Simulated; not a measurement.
BP under load (space group R3m), r2SCAN with spin-orbit coupling, rigid bands. Condition of this run: uniaxial stress along [111] of 4 GPa (compression positive) (the target of the relaxation). Band gap 1.31 eV, N_c = 4.27e19 cm⁻³ and N_v = 8.42e18 cm⁻³ at 300 K, conductivity masses, averaged over directions, of 0.326 mₑ (electrons) and 0.341 mₑ (holes). Under this load holes are much lighter along [111] than across it, so the estimates below from the average mass are rough for them. Take k_BT = 0.02585 eV.

Problem. What thermal injection velocity √(2k_BT/πm) limits a ballistic channel?

Solution. 9.42e6 cm/s for electrons and 9.21e6 cm/s for holes, a ratio of √(m_h/m_e) = 1.02, for dilute carriers and direction-averaged masses. A real channel's value depends on its direction, above all for holes.

Problem. A film of it is 8 nm thick. Estimate the confinement energies in an infinite well.

Solution. ħ²π²/(2m t²) = 0.376 eV·nm²/(m/mₑ × t²) gives 18.0 meV for electrons and 17.2 meV for holes, so the gap would widen to about 1.35 eV. Finite barriers and nonparabolic bands lower this, and with several valleys or bands the heaviest mass along the normal sets the lowest level, not this average.

Problem. Find the intrinsic carrier density and the intrinsic Fermi level.

Solution. n_i = √(N_c N_v) exp(−E_g/2k_BT) = 1.90e19 × exp(−25.34) = 1.9e8 cm⁻³. The level lies (k_BT/2) ln(N_v/N_c) = -21 meV from mid-gap (positive towards the conduction band). Each 0.1 eV added to the gap lowers n_i by a factor of 6.9.

Rigid bands with the computed gap; masses take one relaxation time for all states. Geometry: cell and atoms relaxed with PBEsol.
